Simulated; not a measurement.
**RhCl3 (C2/m, No. 12)**

Level of theory: PBE-D3(BJ) (PAW).

Numerical settings: plane-wave cutoff 500 eV, scalar-relativistic PAW data made under PBE.

Cell: relaxed at this level.

| Item | Value |
|---|---|
| volume per atom | 22.14 Å³/atom |

The computed numbers hold no vibrational or temperature effects.

The result took around 4 core-minutes (rough).
